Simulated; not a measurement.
A self-consistent single point of a (001) slab of AlCr2C (cut from a parent of space group no. 194; 8 atoms in the cell) with the program.

Method: PBE, PAW files at level accurate (plane waves).

```yaml
crystal:
  lattice:
    - [2.82510, 0.00000, 0.00000]
    - [-1.41255, 2.44661, 0.00000]
    - [0.00000, 0.00000, 21.52950]
  atoms:
    - { symbol: Al, position: [0.67282, 0.37675, 0.33334] }
    - { symbol: Al, position: [0.34842, 0.64940, 0.62660] }
    - { symbol: Cr, position: [0.33361, 0.67222, 0.41923] }
    - { symbol: Cr, position: [0.65978, 0.33675, 0.52452] }
    - { symbol: Cr, position: [0.62616, 0.30349, 0.71691] }
    - { symbol: Cr, position: [0.34664, 0.64724, 0.22647] }
    - { symbol: C, position: [0.99306, 0.01261, 0.47542] }
    - { symbol: C, position: [0.01951, 0.00154, 0.77102] }
```

Reference input (self-consistent single point, DFT, PBE, plane waves, default PAW files): kpoints.mp_grid.grid = 9 9 1; hamiltonian.xc = pbe; hamiltonian.pseudopotentials = {kind: paw} (the program's default PAW files); scf.occupations.method = cold; scf.occupations.width = 0.136 eV; efield.axis = 3; efield.dipole_correction = true. This run's input differs from it in these lines:

```diff
@@ -21,2 +21,3 @@
     kind: paw
+    level: accurate
 efield:
```

The program printed (abridged):

```
SCF iter   1: F=—  HF=-18887.838794 eV  |F-HF|=—  |Δ(HF+E_count)|=         —  Δρ=2.43e-1  dr2=3.43e2  ethr=3.10e-3  p=-0.003 e·Å  D=-4.15e-3 V/Å  ΔV_dip=0.09 eV  dr2_dipole=3.11e2  V_vac-E_F(+/−)=5.85/5.73 eV  ⟨swp⟩=8.5  Hψ=9736  notcnv=0
all-band conjugate gradients solve this SCF's bands
efield: sawtooth ramp at fractional position 0.9487 (placed from the atoms, in the widest stretch of the axis that holds none …
   [... lines left out ...]
WARN: efield: at this solve's end the planar-averaged density reaches 1.59e-3 e/Å³ inside the ramp window [0.9023, 0.0952] (bound 1e-5 e/Å³) …
SCF 1 converged in 13 iterations: F = -18870.849222 eV  dr2 = 5.78e-8
Stability not checked (fill_not_monotonic)
Free energy (F): -18870.849222 eV
Internal energy: -18870.842803 eV  (E = F + TS)
E sigma→0 (E₀):  -18870.847082 eV
Entropy (-TS):   -0.006419 eV (-0.802 meV/atom)
Fermi energy:    6.983218 eV
Dipole field:    D = -0.043991 V/Å  (p = -0.036177 e·Å, saw-weighted, corrected)
Work function:   Φ+ = withheld (plateau slope 1.4e-2 eV/Å)   Φ− = withheld (plateau slope 1.3e-1 eV/Å)
Levels:          The Fermi level and band energies are counted from a zero that moves with the ramp; work functions are not
   [... lines left out ...]
  atom   2  Al    -0.35504792     0.07896801    -1.51173080
  atom   3  Cr    -0.29983707     0.29366798     3.12312820
  atom   4  Cr    -0.00106613     0.11747273    -0.03513986
  atom   5  Cr     0.36510668     0.11646104     4.15933222
  atom   6  Cr    -0.11137074     0.10668288     0.84071464
  atom   7  C      0.32516287    -0.27925461    -0.96516329
  atom   8  C     -0.14044380    -0.10568194    -3.01970904
```

The run converged in 13 iterations. Against the reference run the largest force hardly changes (4.181 to 4.177 eV/Å). The full log also holds: “WARN basis.ecutwfc = 1070 eV, the default”.

The starting cell comes from a database of computed structures (which also holds hypothetical and non-ambient phases and stackings), without a prior relaxation at this level. The slab is cut from that crystal, and its faces are unrelaxed. Its atoms were displaced at random. Spin polarisation is off. Forces in this geometry exceed 1 eV/Å.

Cost on one core of a shared machine: roughly 2 min.

Keys are those of the program.
